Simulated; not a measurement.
A run: LiF with a change (biaxial strain +0.50 %, plane normal [001], relaxed out of plane); PBE, PAW, 420 eV (spin-orbit coupling left out).

Input:

Input:
```yaml
crystal:
  lattice:
    - [2.8909016159, 0, 0]
    - [0, 2.8909016159, 0]
    - [1.4454508079, -1.4454508079, 2.0289210905]
  atoms:
    - { symbol: Li, position: [0, 0, 0] }
    - { symbol: F, position: [0.5, 0.5, 0] }
basis: { ecutwfc: 420, ecutrho_ratio: 4, xc_grid: 2, fft_grid_basis: typed }
kpoints: { mp_grid: { grid: [14, 14, 14] } }
hamiltonian:
  xc: pbe
  dispersion: none
  pseudopotentials: { kind: paw }
scf: { occupations: { method: fermi_dirac, width: 0.05 } }
relax: { f_tol: 0.005, max_steps: 50, cell: { stress_tol: 0.01, fix: [a, b, gamma] } }
output: { forces: true, stress: true }
checkpoint: { write: state.ck, write_every: 1000 }
```

Output (explanatory and most iteration lines left out):

```
Relaxation: its limit of steps is 50 (relax.max_steps)
Pseudopotential: Li, paw, valence charge 3
Pseudopotential: F, paw, valence charge 7
Crystal: 2 atoms, lattice volume = 16.956 Å³
Basis set: ecut = 420 eV, 331 PW (Γ), exchange–correlation on 40×40×40 points (8 copies of the dense FFT grid, shifted against one another)
Bands: 9, of which v1, the nominal top of the filled ones, is band 5 counted from 1 (4 counted from 0)
Symmetry: 16 space group operations
Space group: I4/mmm (ITA 139), of the structure as read, at distance tolerance 2.6e-5 Å
k-points: 244 of 2744
Functional: x = pbe(κ = 0.804, μ = 0.2195149727645171), c = pbe(β = 0.06672455060314922)
SCF iter   1: F=—  HF=-1016.170496 eV  |F-HF|=—  |Δ(HF+E_count)|=         —  Δρ=8.94e-4  dr2=7.15e-5  ethr=1.77e-3  ⟨swp⟩=5.4  Hψ=13574  notcnv=0
SCF iter   2: F=—  HF=-1016.170479 eV  |F-HF|=—  |Δ(HF+E_count)|=   1.73e-5  Δρ=1.23e-3  dr2=1.55e-4  ethr=7.15e-7  ⟨swp⟩=2.0  Hψ=4912  notcnv=0
SCF 1 converged in 7 iterations: F = -1016.170467 eV  dr2 = 1.87e-8
relax step   1: F+E_penalty+E_count = -1016.17046729 eV  Δ(F+E_penalty+E_count) = +0.000e0 eV  max|allowed force component| = 1.972e-31 eV/Å  Δτ_max = 0.0000 Å  P = -0.489 GPa  Ω = 16.956 Å³  fix = [a, b, gamma]  reactions: a -0.638, b -0.638 GPa  (7 SCF iters, dr2 threshold 1.00e-7 eV, accepted)
[... steps on the carried basis left out ...]
relax step   5: F+E_penalty+E_count = -1016.17048921 eV  Δ(F+E_penalty+E_count) = -1.287e-5 eV  max|allowed force component| = 1.972e-29 eV/Å  Δτ_max = 0.0000 Å  P = -0.372 GPa  Ω = 16.927 Å³  energy of the carried Pulay correction = +1.265e-5 eV  fix = [a, b, gamma]  reactions: a -0.558, b -0.558 GPa  (4 SCF iters, dr2 threshold 1.30e-9 eV, accepted)
Crystal: 2 atoms, lattice volume = 16.927 Å³
SCF iter   1: F=—  HF=-1016.170404 eV  |F-HF|=—  |Δ(HF+E_count)|=         —  Δρ=1.63e-5  dr2=2.72e-8  ethr=9.31e-7  ⟨swp⟩=2.3  Hψ=18621  notcnv=0
SCF iter   2: F=—  HF=-1016.170480 eV  |F-HF|=—  |Δ(HF+E_count)|=   7.57e-5  Δρ=2.00e-5  dr2=4.17e-8  ethr=2.72e-10  ⟨swp⟩=2.0  Hψ=3416  notcnv=0
SCF 6 converged in 8 iterations: F = -1016.170480 eV  dr2 = 9.97e-14
SCF converged after 8 iterations
Free energy (F): -1016.170480 eV
Internal energy: -1016.170480 eV  (E = F + TS)
E sigma→0 (E₀):  -1016.170480 eV
Fermi energy:    5.221309 eV
--- Forces (eV/Å), atoms counted from 1 ---
  atom   1  Li     0.00000000    -0.00000000     0.00000000
  atom   2  F     -0.00000000     0.00000000     0.00000000
--- Stress (GPa, compression-positive) ---
       -0.558142       0.000000      -0.000000
       -0.000000      -0.558142       0.000000
       -0.000000       0.000000      -0.002588
  P = ⅓ Tr σ = -0.3730 GPa (-3.730 kbar)
--- Relaxed structure (4 steps of the walk, 4 accepted, 2 SCFs on fresh bases) ---
  cell:  # Å, volume = 16.9275 Å³
    - [2.8909016159, 2.194692890893603e-22, 3.5621323135780124e-11]
    - [2.194692899911146e-22, 2.8909016159, -3.562132320896335e-11]
    - [1.4454508079250425, -1.4454508079250425, 2.025470121486038]
  atoms:
    - { symbol: Li, position: [-3.2529487589957937e-38, -3.252948753031378e-38, 1.0471593342941014e-57] }
    - { symbol: F, position: [0.49999999999999994, 0.49999999999999994, 1.4935317780661874e-27] }
```

No phonon test of stability was made. The cell was made from LiF in the rock salt structure (space group Fm-3m, No. 225) by this change: biaxial strain +0.50 %, plane normal [001], relaxed out of plane.
